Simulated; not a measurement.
The parent structure is InN in the wurtzite structure (space group P6_3mc, No. 186; a = 3.537 Å, c = 5.714 Å). Axes: x lies along a and z along c of the hexagonal cell.

Now apply this change: strain tensor (xx, yy, zz, yz, xz, xy) = (+1.51, +0.55, +1.65, +1.40, −0.20, −0.21) %; the atoms relax in the strained cell.

Levels (PAW): PBEsol (420 eV, no spin-orbit coupling); r2SCAN (500 eV, scalar-relativistic without spin-orbit coupling); HSE06 (420 eV, without spin-orbit coupling).

One geometry, relaxed with PBEsol, under each level:

```tsv
level	band gap	pressure
PBEsol	zero	-4.6 GPa
r2SCAN	zero	-3.8 GPa
HSE06	…	–
```

**Question.** Give the withheld HSE06 results.

**Answer.** 
- HSE06, band gap: 0.48 eV

Single points use the geometry relaxed with PBEsol. Their cutoffs differ, which shifts pressures a little. HSE06 was sampled on its mesh, a few special points and the semilocal edge points, so its gap is an upper bound. Stability against distortions was not tested. All final runs are without spin polarisation. Gaps under 0.05 eV, about the width of the smearing, are given as zero. A zero or small gap of InN can be the functional's error rather than a property of the material.
